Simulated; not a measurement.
**One system, several functionals: InP (zinc blende), {110} plane, cut in the gap of 2.11 Å between InP and InP layers, slip along 1/2<110>**

Plane waves (420 eV; r2SCAN 500 eV), PAW. Every level runs on PBE's geometry and lattice, references too; where a level's own lattice differs, its energies carry a bias. One fault in a tilted cell, atoms relaxed along the normal alone, height held. The relaxation kept the symmetry of its start, so a lower minimum of less symmetry isn't excluded. Γ-centred 5×6×2 mesh, Fermi-Dirac smearing of 0.05 eV. Scalar-relativistic, no spin-orbit coupling.

```json
[
 {"level": "LDA", "highest fault energy of the shifts 1/6, 1/3, 1/2 and 2/3 (J/m²)": "(withheld)", "pressure of the bulk reference at PBE's lattice (GPa)": "-4.1", "cost of a single point against PBEsol's (rough)": "1"},
 {"level": "PBEsol", "highest fault energy of the shifts 1/6, 1/3, 1/2 and 2/3 (J/m²)": "(withheld)", "pressure of the bulk reference at PBE's lattice (GPa)": "-2.5", "cost of a single point against PBEsol's (rough)": "1"},
 {"level": "PBE", "highest fault energy of the shifts 1/6, 1/3, 1/2 and 2/3 (J/m²)": "1.12", "pressure of the bulk reference at PBE's lattice (GPa)": "0.0", "cost of a single point against PBEsol's (rough)": "like PBEsol"},
 {"level": "r2SCAN", "highest fault energy of the shifts 1/6, 1/3, 1/2 and 2/3 (J/m²)": "1.27", "pressure of the bulk reference at PBE's lattice (GPa)": "(withheld)", "cost of a single point against PBEsol's (rough)": "2"}
]
```

Fill in the missing entries.


- LDA, highest fault energy of the shifts 1/6, 1/3, 1/2 and 2/3 (J/m²): 1.19
- PBEsol, highest fault energy of the shifts 1/6, 1/3, 1/2 and 2/3 (J/m²): 1.15
- r2SCAN, pressure of the bulk reference at PBE's lattice (GPa): -1.7
